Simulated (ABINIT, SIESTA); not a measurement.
A SIESTA input for a self-consistent single point of TiPbO3 (P4mm, 5 atoms in the cell) (DFT, LDA PW92, numerical atomic orbitals DZP, PseudoDojo LDA standard norm-conserving potentials (rewritten from UPF to PSML)):

```
# files in the folder: Ti.psml Pb.psml O.psml (PseudoDojo LDA standard)
SystemName  TiPbO3
SystemLabel siesta

NumberOfAtoms                5
NumberOfSpecies              3
%block ChemicalSpeciesLabel
  1 22 Ti
  2 82 Pb
  3 8 O
%endblock ChemicalSpeciesLabel
LatticeConstant              1.0 Ang
%block LatticeVectors
     3.819805000    0.000000000    0.000000000
     0.000000000    3.819805000    0.000000000
     0.000000000    0.000000000    4.219887000
%endblock LatticeVectors
AtomicCoordinatesFormat      Ang
%block AtomicCoordinatesAndAtomicSpecies
     1.909902500    1.909902500    2.458126376  1
     0.000000000    0.000000000    0.521535834  2
     0.000000000    1.909902500    2.085299360  3
     1.909902500    0.000000000    2.085299360  3
     1.909902500    1.909902500    4.202079077  3
%endblock AtomicCoordinatesAndAtomicSpecies

XC.functional                LDA
XC.authors                   PW92
PAO.BasisSize                DZP
PAO.EnergyShift              0.01 Ry
MeshCutoff                   400 Ry
%block kgrid.MonkhorstPack
    7   0   0  0.0
    0   7   0  0.0
    0   0   6  0.0
%endblock kgrid.MonkhorstPack
OccupationFunction           FD
ElectronicTemperature        10 K

MaxSCFIterations             150
SCF.Mixer.Method             Pulay
SCF.Mixer.Weight             0.1
SCF.Mixer.History            8
SCF.DM.Tolerance             1.0E-04
Diag.ParallelOverK           true
WriteForces                  true
Charge.Mulliken              end
```

Task: Give the ABINIT input for the same structure, mesh, smearing and functional.

Result: One input that does it (others would too):

```
# TiPbO3, JTH v2.0 LDA PAW
pp_dirpath "./"
pseudos "Ti.LDA_PW-JTH.xml, Pb.LDA_PW-JTH.xml, O.LDA_PW-JTH.xml"
acell 3.8198050000 3.8198050000 4.2198870000 Angstrom
rprim
         1.0000000000    0.0000000000    0.0000000000
         0.0000000000    1.0000000000    0.0000000000
         0.0000000000    0.0000000000    1.0000000000
natom 5
ntypat 3
znucl 22 82 8
typat 1 2 3 3 3
xcart
         1.9099025000    1.9099025000    2.4581263764
         0.0000000000    0.0000000000    0.5215358343
         0.0000000000    1.9099025000    2.0852993599
         1.9099025000    0.0000000000    2.0852993599
         1.9099025000    1.9099025000    4.2020790769
      Angstrom
ecut 30
pawecutdg 60
pawovlp -1
pawxcdev 0
ixc 7
occopt 1
nband 25
kptopt 1
ngkpt 7 7 6
nshiftk 1
shiftk 0 0 0
nstep 80
toldfe 1.0e-09
diemac 4
prtwf 0
prtden 0
```

`occopt 1` sets fixed occupations, without smearing. It stands in for the Fermi–Dirac smearing at 10 K because this crystal has a gap, so that so low a temperature leaves its bands full or empty. Basis settings and potentials, where a program has them, do not carry over. This input uses DFT, LDA (PW92), plane waves, PAW (JTH v2.0 LDA PAW). LDA parametrisations can differ slightly between programs.

The starting cell comes from a database of computed structures (which also holds hypothetical and non-ambient phases and stackings), without a prior relaxation at this level. Its lattice was rescaled by a random factor within 2.5 % of one.
